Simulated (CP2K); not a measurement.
# A series of runs on CsH (Fm-3m, 2 atoms in the cell)

```xyz
2
Lattice="4.5085 0.0000 0.0000 2.2543 3.9045 0.0000 2.2543 1.3015 3.6812" Properties=species:S:1:pos:R:3 pbc="T T T"
Cs     0.0000     0.0000     0.0000
H      4.5085     2.6030     1.8406
```

Base run A: LDA (Pade form), GPW, DZVP-MOLOPT-SR-GTH basis, GTH-PADE potentials (GTH_POTENTIALS) (CP2K), self-consistent single point.

Its settings: CUTOFF = 500 Ry; REL_CUTOFF = 50 Ry; SMEAR/METHOD = GAUSSIAN; SIGMA = 0.1 eV; KPOINTS/SCHEME = MONKHORST-PACK 5 5 5; XC_FUNCTIONAL = PADE; Cs/BASIS_SET = DZVP-MOLOPT-SR-GTH-q9; Cs/POTENTIAL = GTH-PADE-q9; H/BASIS_SET = DZVP-MOLOPT-SR-GTH-q1; H/POTENTIAL = GTH-PADE-q1; METHOD = GPW; EPS_DEFAULT = 1e-11; NGRIDS = 5; SCF_GUESS = ATOMIC; EPS_SCF = 1e-06; MAX_SCF = 100; ADDED_MOS = 4; MIXING/METHOD = BROYDEN_MIXING; MIXING/ALPHA = 0.3; MIXING/NBUFFER = 10.

The starting cell comes from a database of published, mostly measured structures (it also holds non-ambient and calculated ones), without a prior relaxation at this level. Values carry the incompleteness of an atom-centred basis.

ΔF is the free energy per atom less that of run A. A dash stands where there is no value to compare (another energy zero or no entropy term, no result, no spin, no clean gap, or a mesh too coarse for one). 

Runs F, H and K sample the zone at its centre alone, far too few k-points for such small cells. All supercells repeat the same crystal, so the differences in energy per atom, pressure and gap reflect the k-point sampling, not a change in the material.

```json
[
 {"run": "A", "change": "base", "ΔF (meV/atom)": "0.00", "pressure (GPa)": "-0.50", "gap on the mesh (eV)": "2.432", "k-points": "63", "valence electrons": "10"},
 {"run": "B", "change": "2 x 1 x 1 supercell, mesh divided and rounded up; ADDED_MOS: 4 → 5; KPOINTS/SCHEME: MONKHORST-PACK 5 5 5 → MONKHORST-PACK 3 5 5", "ΔF (meV/atom)": "-18.1", "pressure (GPa)": "-0.66", "gap on the mesh (eV)": "1.688", "k-points": "38", "valence electrons": "20"},
 {"run": "C", "change": "1 x 2 x 1 supercell, mesh divided and rounded up; ADDED_MOS: 4 → 5; KPOINTS/SCHEME: MONKHORST-PACK 5 5 5 → MONKHORST-PACK 5 3 5", "ΔF (meV/atom)": "-18.1", "pressure (GPa)": "-0.66", "gap on the mesh (eV)": "1.688", "k-points": "38", "valence electrons": "20"},
 {"run": "D", "change": "1 x 1 x 2 supercell, mesh divided and rounded up; ADDED_MOS: 4 → 5; KPOINTS/SCHEME: MONKHORST-PACK 5 5 5 → MONKHORST-PACK 5 5 3", "ΔF (meV/atom)": "-18.1", "pressure (GPa)": "-0.66", "gap on the mesh (eV)": "1.688", "k-points": "38", "valence electrons": "20"},
 {"run": "E", "change": "2 x 2 x 1 supercell, mesh divided and rounded up; ADDED_MOS: 4 → 8; KPOINTS/SCHEME: MONKHORST-PACK 5 5 5 → MONKHORST-PACK 3 3 5", "ΔF (meV/atom)": "-23.5", "pressure (GPa)": "-0.67", "gap on the mesh (eV)": "1.688", "k-points": "23", "valence electrons": "40"},
 {"run": "F", "change": "2 x 2 x 1 supercell at the zone centre alone; ADDED_MOS: 4 → 8; KPOINTS/SCHEME: MONKHORST-PACK 5 5 5 → default", "ΔF (meV/atom)": "136.0", "pressure (GPa)": "3.09", "gap on the mesh (eV)": "–", "k-points": "1", "valence electrons": "40"},
 {"run": "G", "change": "2 x 2 x 2 supercell, mesh divided and rounded up; ADDED_MOS: 4 → 14; KPOINTS/SCHEME: MONKHORST-PACK 5 5 5 → MONKHORST-PACK 3 3 3", "ΔF (meV/atom)": "-16.4", "pressure (GPa)": "-0.52", "gap on the mesh (eV)": "1.687", "k-points": "14", "valence electrons": "80"},
 {"run": "H", "change": "2 x 2 x 2 supercell at the zone centre alone; ADDED_MOS: 4 → 14; KPOINTS/SCHEME: MONKHORST-PACK 5 5 5 → default", "ΔF (meV/atom)": "89.0", "pressure (GPa)": "1.15", "gap on the mesh (eV)": "–", "k-points": "1", "valence electrons": "80"},
 {"run": "I", "change": "3 x 1 x 1 supercell, mesh divided and rounded up; ADDED_MOS: 4 → 6; KPOINTS/SCHEME: MONKHORST-PACK 5 5 5 → MACDONALD 2 5 5 0.25 0 0", "ΔF (meV/atom)": "-18.1", "pressure (GPa)": "-0.66", "gap on the mesh (eV)": "1.688", "k-points": "26", "valence electrons": "30"},
 {"run": "J", "change": "3 x 3 x 1 supercell, mesh divided and rounded up; ADDED_MOS: 4 → 15; KPOINTS/SCHEME: MONKHORST-PACK 5 5 5 → MACDONALD 2 2 5 0.25 0.25 0", "ΔF (meV/atom)": "-23.5", "pressure (GPa)": "-0.67", "gap on the mesh (eV)": "1.688", "k-points": "12", "valence electrons": "90"},
 {"run": "K", "change": "3 x 3 x 1 supercell at the zone centre alone; ADDED_MOS: 4 → 15; KPOINTS/SCHEME: MONKHORST-PACK 5 5 5 → default", "ΔF (meV/atom)": "102.2", "pressure (GPa)": "2.69", "gap on the mesh (eV)": "–", "k-points": "1", "valence electrons": "90"}
]
```

Run F against A: The free energy rises by 136 meV/atom and the pressure goes from -0.50 to 3.09 GPa.

Run K against A: The free energy rises by 102 meV/atom and the pressure goes from -0.50 to 2.69 GPa.
